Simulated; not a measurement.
Surface energy of the (21-32) surface of hcp Lu in its 1x1 cell, outermost plane spacing 0.35 Å in the ideal cut (one of several cuts of this face), worked from total energies, which count from the potentials' own zero.

Method: PBE (plane waves to 420 eV, PAW).

Model: 20-atom slab, 9.9 Å thick at the start (thin: gaps and levels are the slab's own), 6x5x1 mesh, Fermi-Dirac 0.1 eV, dipole correction, all atoms relaxed; symmetry of the start imposed; no spin, no spin-orbit, no U.

```json
[
 {"quantity": "slab, Lu20", "value": "-294640.1500 eV"},
 {"quantity": "bulk cell, Lu2, on the slab's in-plane mesh", "value": "-29464.8523 eV"},
 {"quantity": "area of one face", "value": "54.986 Å²"}
]
```

Q: What surface energy follows, as the mean over the slab's two faces?

A: the slab holds N = 10 bulk cells, so E(slab) − N·E(bulk) = 8.373 eV. Divided by 2A = 109.97 Å² this is 76.1 meV/Å², and with 1 eV/Å² = 16.02 J/m², γ = 1.22 J/m².
